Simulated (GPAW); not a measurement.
GPAW run on CdF₂ (P1, 3 atoms in the cell): self-consistent single point.

Level of theory: PBEsol, GPAW PAW datasets PBEsol (made by gpaw-setup) (plane waves; GPAW 25.7.0).

The change in words: atoms moved at random. Reference geometry:
```xyz
3
Lattice="0.0000 2.7208 2.7208 2.7208 0.0000 2.7208 2.7208 2.7208 0.0000" Properties=species:S:1:pos:R:3 pbc="T T T"
Cd     0.0000     0.0000     0.0000
F      1.3604     1.3604     1.3604
F      4.0812     4.0812     4.0812
```

Reference input (self-consistent single point, DFT PBEsol, plane waves, GPAW PAW datasets PBEsol (made by gpaw-setup)): mode = pw; ecut = 950 eV; xc = PBEsol; kpts = 7 7 7; mesh shift (steps) = 0 0 0; occupations.name = fermi-dirac; occupations.width = 0.02 eV; nbands = -8; convergence.density = 1e-05 e/electron; convergence.bands = -6; symmetry.symmorphic = false; symmetry.tolerance = 0.0005. This run's input differs from it in these lines:

```diff
@@ -8,5 +8,5 @@
                     [2.720774, 2.720774, 0.000000]],
-              scaled_positions=[[0.000000, 0.000000, 0.000000],
-                                [0.250000, 0.250000, 0.250000],
-                                [0.750000, 0.750000, 0.750000]],
+              scaled_positions=[[0.002178, 0.005905, -0.008813],
+                                [0.241240, 0.256103, 0.254523],
+                                [0.756583, 0.737992, 0.754291]],
               pbc=True)
```

Output (repeated stretches shortened):

```
     iter     time        total  log10-change:
                         energy   eigst   dens
iter:   1 --:--:--   -13.317176   +0.07
iter:   2 --:--:--   -12.934638   -1.59  -1.12
iter:   3 --:--:--   -11.877734   -0.63  -1.17
iter:   4 --:--:--   -11.838146   -2.98  -1.46
iter:   5 --:--:--   -11.820571   -2.92  -1.66
iter:   6 --:--:--   -11.818528   -3.51  -2.77
iter:   7 --:--:--   -11.821726c  -3.25  -2.63
iter:   8 --:--:--   -11.819174c  -3.42  -2.51
iter:   9 --:--:--   -11.818968c  -4.12  -3.13
iter:  10 --:--:--   -11.818947c  -5.69  -3.65
iter:  11 --:--:--   -11.818947c  -7.03  -4.32
iter:  12 --:--:--   -11.818948c  -7.27  -4.40
iter:  13 --:--:--   -11.818947c  -7.96c -4.58
iter:  14 --:--:--   -11.818947c  -7.43c -4.64
iter:  15 --:--:--   -11.818947c  -8.31c -5.06c
Converged after 15 iterations.

Dipole moment: (0.171144, 0.378924, -0.461690) |e|*Ang

Energy contributions relative to reference atoms: (reference = -157514.336640)

Kinetic:        +29.625064
Potential:      -26.657377
External:        +0.000000
XC:             -14.748996
Entropy (-ST):   -0.000000
Local:           -0.037638
SIC:             +0.000000
--------------------------
Free energy:    -11.818947
Extrapolated:   -11.818947

Showing only first 2 kpts
 Kpt  Band  Eigenvalues  Occupancy
  0    11      0.92014    2.00000
  0    12      0.97899    2.00000
  0    13      4.23638    0.00000
  0    14     13.69225    0.00000

  1    11      0.90135    2.00000
  1    12      0.99801    2.00000
  1    13      4.97495    0.00000
  1    14     12.88903    0.00000

Fermi level: 2.04749

Gap: 2.845 eV
Transition (v -> c):
   [... lines left out ...]
Direct gap: 3.257 eV
Transition at: (s=0, k=0, n=12, [0.00, 0.00, 0.00])
Energy (eV): -11.818947

Forces in eV/Ang:
  0 Cd    0.02869    0.12276   -0.13882
  1 F    -0.16377    0.04873    0.04833
  2 F     0.13481   -0.17236    0.09157

Stress tensor:
     0.028591    -0.000070    -0.000710
    -0.000070     0.028882     0.001614
    -0.000710     0.001614     0.029313
Stress (GPa, Voigt): [ 4.5808  4.6274  4.6964  0.2585 -0.1138 -0.0112]
```

The run converged in 15 iterations. GPAW prints stress with tension positive. Against the reference run the free energy goes up by 3.3 meV/atom, the largest force goes from 0.000 to 0.237 eV/Å and the gap on the mesh goes from 2.864 to 2.845 eV.

The starting cell comes from a database of computed structures (which also holds hypothetical and non-ambient phases and stackings), without a prior relaxation at this level. Its lattice was rescaled by a random factor within 2.5 % of one. For this run, on top of that: atoms moved at random.

Cost on one core of a shared machine: roughly 90 s.
